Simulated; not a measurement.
# C (within 0.1 Å of P6₃/mmc, No. 194, 12 atoms in the cell; start mp-606949)

Level of theory: HSE06 (plane waves, PAW).

Run with plane-wave cutoff 460 eV, 12×12×1 k mesh (along the axes of the cell as run), Fermi–Dirac smearing 0.01 eV, scalar-relativistic PAW data made under PBE.

Flat graphene sheets in groups of three, with wide empty gaps between the groups: a hypothetical stacking, not ordinary graphite.

Cell (relaxed with PBEsol, which lacks long-range dispersion, so the spacing of the sheets isn't reliable):

```xyz
12
Lattice="2.4587 0.0000 0.0000 -1.2294 2.1293 0.0000 0.0000 0.0000 29.8526" Properties=species:S:1:pos:R:3 pbc="T T T"
C      1.2294     0.7098    29.6799
C      0.0000     1.4196    14.7536
C      1.2294     0.7098    14.7538
C      0.0000     1.4196    29.6801
C      1.2294     0.7098    22.0040
C      0.0000     1.4196     7.0777
C      1.2294     0.7098     7.0779
C      0.0000     1.4196    22.0042
C      0.0000     0.0000    18.3800
C      0.0000     0.0000     3.4537
C      1.2294     0.7098    18.3800
C      0.0000     1.4196     3.4537
```

```
Item                                                   Value
--------  --------------------------------------------------
band gap  0.00 eV (under three smearing widths, so not firm)
Γ–Γ gap                                              7.32 eV
```

Note: cell and atoms aren't relaxed at this level (pressure -2.1 GPa).

Static lattice: no zero-point or thermal effects.

It cost very roughly 5 core-minutes of CPU time.

A start named mp-… is a Materials Project structure, which need not be a measured phase.

The program is an electronic-structure code.
